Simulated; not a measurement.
A structure of HfS2 on HfS2 (HfS2 octahedral (1T)) off equilibrium:

```yaml
crystal:
  lattice:
    - [9.57162, 0.00000, 0.00000]
    - [-4.78581, 8.28927, 0.00000]
    - [0.00000, 0.00000, 27.05000]
  atoms:
    - { symbol: S, position: [0.23810, 0.04762, 0.33272] }
    - { symbol: S, position: [0.38095, 0.47619, 0.33272] }
    - { symbol: S, position: [0.52381, 0.90476, 0.33272] }
    - { symbol: S, position: [0.66667, 0.33333, 0.33272] }
    - { symbol: S, position: [0.80952, 0.76190, 0.33272] }
    - { symbol: S, position: [0.95238, 0.19048, 0.33272] }
    - { symbol: S, position: [0.09524, 0.61905, 0.33272] }
    - { symbol: Hf, position: [0.00000, 0.00000, 0.38632] }
    - { symbol: Hf, position: [0.14286, 0.42857, 0.38632] }
    - { symbol: Hf, position: [0.28571, 0.85714, 0.38632] }
    - { symbol: Hf, position: [0.42857, 0.28571, 0.38632] }
    - { symbol: Hf, position: [0.57143, 0.71429, 0.38632] }
    - { symbol: Hf, position: [0.71429, 0.14286, 0.38632] }
    - { symbol: Hf, position: [0.85714, 0.57143, 0.38632] }
    - { symbol: S, position: [0.19048, 0.23810, 0.43993] }
    - { symbol: S, position: [0.33333, 0.66667, 0.43993] }
    - { symbol: S, position: [0.47619, 0.09524, 0.43993] }
    - { symbol: S, position: [0.61905, 0.52381, 0.43993] }
    - { symbol: S, position: [0.76190, 0.95238, 0.43993] }
    - { symbol: S, position: [0.90476, 0.38095, 0.43993] }
    - { symbol: S, position: [0.04762, 0.80952, 0.43993] }
    - { symbol: S, position: [0.33333, 0.66667, 0.56007] }
    - { symbol: S, position: [0.19048, 0.95238, 0.56007] }
    - { symbol: S, position: [0.47619, 0.38095, 0.56007] }
    - { symbol: S, position: [0.76190, 0.80952, 0.56007] }
    - { symbol: S, position: [0.61905, 0.09524, 0.56007] }
    - { symbol: S, position: [0.90476, 0.52381, 0.56007] }
    - { symbol: S, position: [0.04762, 0.23810, 0.56007] }
    - { symbol: Hf, position: [0.14286, 0.71429, 0.61368] }
    - { symbol: Hf, position: [0.00000, 0.00000, 0.61368] }
    - { symbol: Hf, position: [0.28571, 0.42857, 0.61368] }
    - { symbol: Hf, position: [0.57143, 0.85714, 0.61368] }
    - { symbol: Hf, position: [0.42857, 0.14286, 0.61368] }
    - { symbol: Hf, position: [0.71429, 0.57143, 0.61368] }
    - { symbol: Hf, position: [0.85714, 0.28571, 0.61368] }
    - { symbol: S, position: [0.38095, 0.90476, 0.66728] }
    - { symbol: S, position: [0.23809, 0.19048, 0.66728] }
    - { symbol: S, position: [0.52381, 0.61905, 0.66728] }
    - { symbol: S, position: [0.80952, 0.04762, 0.66728] }
    - { symbol: S, position: [0.66667, 0.33333, 0.66728] }
    - { symbol: S, position: [0.95238, 0.76190, 0.66728] }
    - { symbol: S, position: [0.09524, 0.47619, 0.66728] }
```

These are PBE+D3(BJ) (plane waves to 420 eV, PAW) values and carry that method's errors. Spin–orbit coupling is left out. Its k-point mesh 4×4×1, Fermi–Dirac width 0.01 eV. A dipole correction is on.

**Question.** What forces act on the atoms (eV/Å, in the order given)?

**Answer.** 
```csv
atom,Fx,Fy,Fz
S1,-0.001,-0.005,-0.063
S2,0.006,-0.006,-0.058
S3,0.002,0.008,-0.058
S4,0.000,0.000,-0.058
S5,-0.003,0.003,-0.063
S6,0.005,0.001,-0.063
S7,-0.009,-0.002,-0.058
Hf8,0.000,0.000,0.044
Hf9,0.000,0.003,0.044
Hf10,0.003,-0.001,0.044
Hf11,-0.002,-0.002,0.035
Hf12,-0.003,-0.002,0.044
Hf13,0.002,-0.001,0.035
Hf14,0.000,0.003,0.035
S15,0.025,-0.007,0.079
S16,0.000,0.000,-0.067
S17,-0.028,-0.003,0.067
S18,0.011,0.026,0.067
S19,-0.006,0.025,0.079
S20,0.017,-0.023,0.067
S21,-0.019,-0.018,0.079
S22,0.000,0.000,0.067
S23,0.006,0.025,-0.079
S24,-0.017,-0.023,-0.067
S25,0.019,-0.018,-0.079
S26,0.028,-0.003,-0.067
S27,-0.011,0.026,-0.067
S28,-0.025,-0.007,-0.079
Hf29,0.003,-0.002,-0.044
Hf30,0.000,0.000,-0.044
Hf31,0.000,0.003,-0.044
Hf32,-0.003,-0.001,-0.044
Hf33,-0.002,-0.001,-0.035
Hf34,0.000,0.003,-0.035
Hf35,0.002,-0.002,-0.035
S36,-0.002,0.008,0.058
S37,-0.005,0.001,0.063
S38,0.009,-0.002,0.058
S39,0.001,-0.005,0.063
S40,0.000,0.000,0.058
S41,0.003,0.003,0.063
S42,-0.006,-0.006,0.058
```
